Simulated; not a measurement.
Structures of equal composition on the (111) surface of germanium: Si on one of 1 atoms of the third shell, Cl on every dangling bond; Si on all surface atoms, Cl on every dangling bond; Si on all atoms bonded under the surface atoms, Cl on every dangling bond. The slabs share one bottom face, and each structure is named by its start. These are constructed structures in small cells; real faces may alloy, dewet or reconstruct in larger ones, and not all known structures of the face are among them. Slabs of about 15 Å, Fermi-Dirac smearing of 0.025 eV. Bottom of the slabs: built like the top, H on every dangling bond, free. Relaxed from the named starts with such symmetry as they have, on meshes of like density; energies extrapolated to zero smearing; spin only where a row says so; no spin-orbit coupling, no U. Brackets mark spin-polarised runs, whose order is one that fits the cell.

All values below come from PBE (plane waves to 420 eV, PAW).

Rank these by energy per 1x1 cell (lowest first), as PBE gives it.

Si on all surface atoms, Cl on every dangling bond (0.000 eV), Si on one of 1 atoms of the third shell, Cl on every dangling bond (0.336 eV), Si on all atoms bonded under the surface atoms, Cl on every dangling bond (0.348 eV)
